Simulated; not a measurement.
Amorphous cells of 8 compositions: the gap between the highest filled and lowest empty level at the zone centre, by PBE and by a single point of r2SCAN on the same geometry (PBE, scalar-relativistic without spin-orbit coupling (plane waves to 420 eV, PAW); r2SCAN at 500 eV). The networks come from melt-quench runs on the CHGNet potential at compositions and starting densities chosen by hand, with anions pushed apart in the CHGNet dynamics, and DFT then relaxed them. The cells are small and were quenched far faster than real films, so single cells scatter. Defect or tail levels can set these gaps. The rows are the first to finish with both values and no moments.

```csv
cell,PBE gap x (eV),r2SCAN gap y (eV)
"A (Si30N41Sc, 2.97 g/cm3)",0.84,1.08
"B (Si30N41In, 3.12 g/cm3)",1.37,withheld
"C (Si30N45Ta3, 3.78 g/cm3)",1.88,2.17
"D (Si30N42Mg3, 2.97 g/cm3)",2.04,2.37
"E (Si36N48, 2.91 g/cm3)",2.07,2.44
"F (Si30N41Li3, 2.93 g/cm3)",2.16,2.57
"G (Si30N42Be3, 2.92 g/cm3)",2.50,2.95
"H (Si30N41Lu, 3.24 g/cm3)",2.67,3.11
```

Fit a straight line through the 7 full rows and predict the withheld value for B (Si30N41In, 3.12 g/cm3).

Means: x = 2.023, y = 2.384. Slope = Σ(Δx Δy) / Σ(Δx²) = 2.341 / 2.087 = 1.12; the r.m.s. residual is 0.030. Prediction: 2.384 + 1.12 × (1.37 − 2.023) = 1.65. The run gave 1.72, 0.07 above the line.
